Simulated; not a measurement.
SrO under load (space group Fm-3m), PBE, rigid bands run with an electronic-structure code. Condition of this run: hydrostatic pressure of -5.4 GPa (compression positive) (the target of the relaxation). Band gap 3.33 eV, N_c = 3.56e19 cm⁻³ and N_v = 2.50e20 cm⁻³ at 300 K, conductivity masses of 0.538 mₑ (electrons) and 1.47 mₑ (holes). Take k_BT = 0.02585 eV.

Find the intrinsic carrier density and the intrinsic Fermi level.

n_i = √(N_c N_v) exp(−E_g/2k_BT) = 9.43e19 × exp(−64.41) = 1.0e-8 cm⁻³. The level lies (k_BT/2) ln(N_v/N_c) = 25 meV from mid-gap (positive towards the conduction band). Each 0.1 eV added to the gap lowers n_i by a factor of 6.9.

What thermal injection velocity √(2k_BT/πm) limits a ballistic channel?

7.34e6 cm/s for electrons and 4.44e6 cm/s for holes, a ratio of √(m_h/m_e) = 1.65, for dilute carriers.

A film of it is 2 nm thick. Estimate the confinement energies in an infinite well.

ħ²π²/(2m t²) = 0.376 eV·nm²/(m/mₑ × t²) gives 175 meV for electrons and 64.0 meV for holes, so the gap would widen to about 3.57 eV. Finite barriers and nonparabolic bands lower this, and with several valleys or bands the heaviest mass along the normal sets the lowest level, not this average.

Rigid bands with the computed gap; masses take one relaxation time for all states. Spin-orbit coupling is left out; where it splits the top of the valence band, N_v and the p-type Seebeck coefficient come out somewhat high without it. Geometry: cell and atoms relaxed with PBEsol.
